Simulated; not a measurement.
Consider ZnSe in the zinc blende structure (space group F-43m, No. 216; a = 5.7330 Å). Axes: x, y, z lie along the cube axes.

Computed with PBE (plane waves to 420 eV, PAW, scalar-relativistic without spin-orbit coupling), earlier PAW set.

Now apply this change: the cell is compressed by 1.76 % along y with no lateral relaxation, atoms relaxed at fixed cell.

Question: Predict the stress tensor and what it implies for the stiffness.

Answer: Stress of the strained cell less that of the base (GPa, compression positive):
```
   0.85    0.00    0.00
   0.00    1.43    0.00
   0.00    0.00    0.85
```

Then −Δσ_ii/ε with ε = -0.0176 gives secant stiffness values (nonlinear terms included at this strain): C22 ≈ 81 GPa, C12 ≈ 48 GPa and C23 ≈ 48 GPa.

Whether these cells are dynamically stable was not tested.

The program is a quantum-chemistry and plane-wave code.
